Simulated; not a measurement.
The starting structures come from a database of crystals and need not be the phases stable at ambient conditions.

By PBEsol, the system below comes out a metal.

Number of open channels a spin (the run has no spin polarisation) at the Fermi level over the two-dimensional zone of MgPd₃ (Pm-3m, Cu3Au type, not sure to be the ambient phase, 4 atoms a cell, 15.2 Å³ an atom, -3 GPa at this level), current along the normal of (110), in fractions of the in-plane reciprocal vectors; no spin-orbit coupling.

The numbers are results of PBEsol (plane waves, PAW), not measurements.

```
|420068886688888668886002|
|422068866668886666886022|
|422066666666666666666022|
|622646666666666666664622|
|664866666666666666666846|
|688446666666666666664488|
|688406622226662222660488|
|666669222266666222296666|
|666696222266666222269666|
|666669222266666222296666|
|688406622226662222660488|
|688446666666666666664488|
|664866666666666666666846|
|622646666666666666664622|
|422066666666666666666022|
|422068866668886666886022|
|420068886688888668886002|
|440048888888888888884004|
```
Scale: ten equal steps from 0 (start of '0') to 5 (end of '9'), in the order '0123456789'; x runs from -0.500 to 0.458, y from -0.500 (bottom) to 0.444 (top).

Q: The cell's area is 21.91 Å². Estimate the mean number of channels and the conductance per area of one spin.

A: Mean 2.64 channels, 6 % of the zone closed; G/A = 3.874 × 10⁻⁵ S × 2.64 / 21.91 Å² = 0.47 × 10¹⁵ S/m².
